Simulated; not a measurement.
```xyz
48
Lattice="3.6556 0.0000 0.0000 -1.8278 3.1658 0.0000 0.0000 0.0000 71.9804" Properties=species:S:1:pos:R:3 pbc="T T T"
Be     0.0000     0.0000     0.0007
Se     0.0000     0.0000     2.2535
Be     0.0000     4.2211     3.0053
Se     0.0000     4.2211     5.2455
Be     0.0000     2.1106     5.9944
Se     0.0000     2.1106     8.2361
Be     0.0000     0.0000     8.9898
Se     0.0000     0.0000    11.2427
Be     0.0000     2.1106    11.9993
Se     0.0000     2.1106    14.2507
Be     0.0000     0.0000    15.0023
Se     0.0000     0.0000    17.2426
Be     0.0000     4.2211    17.9961
Se     0.0000     4.2211    20.2489
Be     0.0000     0.0000    21.0005
Se     0.0000     0.0000    23.2407
Be     0.0000     2.1106    23.9941
Se     0.0000     2.1106    26.2469
Be     0.0000     0.0000    26.9987
Se     0.0000     0.0000    29.2390
Be     0.0000     4.2211    29.9879
Se     0.0000     4.2211    32.2296
Be     0.0000     2.1106    32.9832
Se     0.0000     2.1106    35.2362
Be     0.0000     4.2211    35.9928
Se     0.0000     4.2211    38.2442
Be     0.0000     2.1106    38.9958
Se     0.0000     2.1106    41.2361
Be     0.0000     0.0000    41.9896
Se     0.0000     0.0000    44.2424
Be     0.0000     2.1106    44.9940
Se     0.0000     2.1106    47.2341
Be     0.0000     4.2211    47.9876
Se     0.0000     4.2211    50.2404
Be     0.0000     2.1106    50.9922
Se     0.0000     2.1106    53.2324
Be     0.0000     0.0000    53.9814
Se     0.0000     0.0000    56.2230
Be     0.0000     4.2211    56.9767
Se     0.0000     4.2211    59.2297
Be     0.0000     0.0000    59.9863
Se     0.0000     0.0000    62.2377
Be     0.0000     4.2211    62.9893
Se     0.0000     4.2211    65.2295
Be     0.0000     2.1106    65.9831
Se     0.0000     2.1106    68.2359
Be     0.0000     4.2211    68.9874
Se     0.0000     4.2211    71.2276
```

The numbers are results of PBE (plane waves to 420 eV, PAW), not measurements. Scalar-relativistic, without spin–orbit coupling; PBE gaps are too small against experiment. Its k-point mesh 9×9×1, Fermi–Dirac width 0.01 eV.

Q: Which polytype is this, and how does it compare with the cubic form?

A: BeSe 24R (hcchhchc), stacking ACBABACABACBCBABCBACACBC, hexagonality 50 %, space group R3m (a stacking that need not occur in nature); +2.6 meV/atom against 3C, layer spacing over a = 0.8204 (ideal 0.8165).
